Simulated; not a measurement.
The reference is Al2CdS4 (space group I-4, No. 82; a = 5.521 Å, c = 10.154 Å). Axes: x, y, z lie along a, b, c of the conventional cell.

Calculations: PBEsol (PAW, without spin-orbit coupling).

Base values:

- Electron mass: 0.36 mₑ along c, 0.23 mₑ across (at Γ)
- Pressure: 0.00 GPa

Perturbation: uniaxial strain ε_zz = −0.75 %, all other strain components held at zero; the atoms relax in the strained cell.

Task: Estimate the effect on the electron mass.

Result: The electron mass goes from 0.36 mₑ along c, 0.23 mₑ across (at Γ) to 0.39 mₑ along z, 0.23 mₑ across (at Γ).

Task: Predict the new pressure.

Result: The pressure (mean of the normal stresses, compression positive) goes from zero to 0.31 GPa.

The levels and masses belong to the bands next to the band gap. Effective masses come from finite differences of ±0.01 Å⁻¹. Stability against distortions was not tested.
